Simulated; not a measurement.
The complex Cu vacancy + Nb on the Cu site in fcc Cu (the Cu site; Cu 2.57 Å away) and its isolated parts, neutral cells.

All values below come from PBE, PAW (plane waves to 420 eV). Cell and caveats: 32-site cell; 6×6×6 shifted k-points; no Hubbard U; energies good to tenths of an eV; the relaxation kept the symmetry of the starting site.

```csv
defect,charge,"E_f, elements as references (eV)"
Cu vacancy,0,1.11
Nb on the Cu site,0,1.17
Cu vacancy + Nb on the Cu site,0,2.19
```

Binding energy, the parts less the complex: 1.11 + 1.17 − (2.19) = 0.09 eV, within the error of this cell, so no clear binding.
